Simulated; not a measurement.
Start of a relaxation of fcc Cu (1 1 1) on alpha quartz (0 0 1) (film strained to the substrate, faces as cut), prepared with a machine-learned potential:

```
CELL_PARAMETERS angstrom
      5.02113     0.00000     0.03810
     -2.51056     4.34842    -0.06196
     -2.50797     1.53502    26.75048
ATOMIC_POSITIONS crystal
  Si 0.98618 0.42478 0.06647
  Si 0.58339 0.41387 0.20658
  Si 0.51237 0.90754 0.13773
  O  0.17749 0.33894 0.02960
  O  0.64876 0.73579 0.17729
  O  0.74529 0.09735 0.09366
  O  0.82127 0.58750 0.03156
  O  0.45195 0.13999 0.16760
  O  0.19476 0.64990 0.11140
  Si 0.09293 0.36937 0.27647
  Si 0.64778 0.36438 0.41615
  Si 0.59271 0.86862 0.34601
  O  0.33558 0.31295 0.24933
  O  0.70023 0.68189 0.38714
  O  0.85830 0.05112 0.30591
  O  0.90778 0.47143 0.23394
  O  0.53589 0.10503 0.37495
  O  0.27212 0.63731 0.31646
  Si 0.14466 0.30256 0.48490
  Si 0.63565 0.82557 0.55338
  O  0.38487 0.24557 0.45678
  O  0.80051 0.69763 0.59878
  O  0.88282 0.97865 0.50937
  O  0.97580 0.43583 0.44396
  O  0.55035 0.05040 0.57910
  O  0.32305 0.53840 0.52944
  Cu 0.49150 0.01356 0.65041
  Cu 0.99946 0.02406 0.65275
  Cu 0.48280 0.50763 0.65332
  Cu 0.99642 0.50552 0.64860
  Cu 0.84887 0.66736 0.73172
  Cu 0.34622 0.67163 0.72763
  Cu 0.84762 0.17093 0.72800
  Cu 0.34870 0.16752 0.72933
  Cu 0.20481 0.32471 0.80744
  Cu 0.70585 0.31938 0.81040
  Cu 0.20865 0.82283 0.81011
  Cu 0.70466 0.82383 0.80863
  Cu 0.56803 0.96947 0.89307
  Cu 0.06567 0.97953 0.88695
  Cu 0.56021 0.47491 0.88715
  Cu 0.06636 0.47668 0.88968
  Cu 0.92046 0.63927 0.96137
  Cu 0.43035 0.64293 0.97425
  Cu 0.91664 0.12642 0.96847
  Cu 0.42390 0.13722 0.96601
```

Computed with PBE (plane waves to 420 eV, PAW). Scalar-relativistic, without spin–orbit coupling; the runs are not spin-polarised. Its k-point mesh 6×6×1, Fermi–Dirac width 0.05 eV.

Held fixed: cell quantities a, b, gamma; free forces relaxed under 0.04 eV/Å.

**Question.** What does it relax into, and how much energy is released?

**Answer.** The energy falls by 0.513 eV, and the end has space group P1.

```
CELL_PARAMETERS angstrom
      5.02123    -0.00115    -0.02087
     -2.51047     4.34738    -0.11559
     -2.82035     1.02024    26.46317
ATOMIC_POSITIONS crystal
  Si 0.92978 0.37249 0.06716
  Si 0.52946 0.41247 0.20603
  Si 0.44206 0.89196 0.13668
  O  0.16255 0.31667 0.03678
  O  0.57674 0.73119 0.17914
  O  0.68391 0.05314 0.09360
  O  0.74132 0.47956 0.02317
  O  0.39484 0.14540 0.16353
  O  0.10927 0.63620 0.11026
  Si 0.04607 0.36446 0.27548
  Si 0.64594 0.40332 0.41442
  Si 0.56083 0.88415 0.34492
  O  0.28698 0.30336 0.24896
  O  0.69206 0.72173 0.38764
  O  0.80611 0.04597 0.30238
  O  0.86241 0.47331 0.23250
  O  0.51390 0.13789 0.37173
  O  0.22865 0.63142 0.31794
  Si 0.16088 0.35286 0.48372
  Si 0.67543 0.87615 0.55326
  O  0.40110 0.29138 0.45707
  O  0.80791 0.71242 0.59719
  O  0.91644 0.03378 0.50997
  O  0.97939 0.46610 0.44105
  O  0.63225 0.12299 0.58346
  O  0.34345 0.61539 0.52688
  Cu 0.48691 0.97420 0.65035
  Cu 0.01040 0.98670 0.65653
  Cu 0.49978 0.48059 0.65169
  Cu 0.98752 0.46008 0.63359
  Cu 0.86299 0.64389 0.73268
  Cu 0.35260 0.64351 0.72617
  Cu 0.86194 0.15050 0.72945
  Cu 0.36785 0.14956 0.73150
  Cu 0.23774 0.31299 0.80945
  Cu 0.74002 0.30912 0.81168
  Cu 0.24064 0.81061 0.81060
  Cu 0.73492 0.81161 0.80921
  Cu 0.61372 0.96792 0.89372
  Cu 0.11476 0.97855 0.88875
  Cu 0.61096 0.47567 0.88804
  Cu 0.11869 0.47588 0.89134
  Cu 0.98897 0.65891 0.96423
  Cu 0.47418 0.64631 0.98704
  Cu 0.97976 0.13674 0.97002
  Cu 0.48560 0.14866 0.96831
```
